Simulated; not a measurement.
## V5Si3, response to strain

Consider V5Si3 (space group I4/mcm, No. 140).

```
CELL_PARAMETERS angstrom
     -4.65442     4.65442     2.33863
      4.65442    -4.65442     2.33863
      4.65442     4.65442    -2.33863
ATOMIC_POSITIONS crystal
  V  0.77510 0.07473 0.84983
  V  0.22490 0.92527 0.15017
  V  0.07473 0.22490 0.29963
  V  0.92527 0.77510 0.70037
  V  0.72490 0.57473 0.29963
  V  0.27510 0.42527 0.70037
  V  0.42527 0.72490 0.15017
  V  0.57473 0.27510 0.84983
  V  0.25000 0.75000 0.50000
  V  0.75000 0.25000 0.50000
  Si 0.16601 0.66601 0.83203
  Si 0.83399 0.33399 0.16797
  Si 0.66601 0.83399 0.50000
  Si 0.33399 0.16601 0.50000
  Si 0.75000 0.75000 0.00000
  Si 0.25000 0.25000 0.00000
```

Cartesian axes are those of the cell as printed.

Strains are applied to the cell and any free atomic positions relax; under biaxial strain the out-of-plane vector relaxes too.

Method: PBEsol, PAW, cutoff 420 eV, no spin-orbit coupling.

Notes on the quantities. pressure: mean of the normal stresses, compression positive; energy relative to the base: free energy F.

```tsv
variant	volume per atom	pressure	energy relative to the base	space group
base	12.67 Å³	0.0 GPa	0 meV/atom	I4/mcm (No. 140)
biaxial strain −2.33 %, plane normal [001], relaxed out of plane	12.25 Å³	8.4 GPa	+22 meV/atom	I4/mcm (No. 140)
isotropic strain −1.31 %	12.17 Å³	8.9 GPa	+13 meV/atom	I4/mcm (No. 140)
tensor shear ε_xz = +0.86 %	12.66 Å³	0.0 GPa	+1.3 meV/atom	C2/c (No. 15)
tensor shear ε_xz = +1.52 %	12.66 Å³	0.1 GPa	+4.0 meV/atom	C2/c (No. 15)
```

A biaxial case was relaxed in a doubled cell and then solved in the primitive one. Without a gap, meshes like the base's 9×9×9 leave anisotropic stresses uncertain by several tenths of a GPa, and small strain energies with them. Whether these cells are dynamically stable was not tested. Starting moments died away, wholly or in part, for the base; another magnetic solution may exist. All final runs are without spin polarisation.
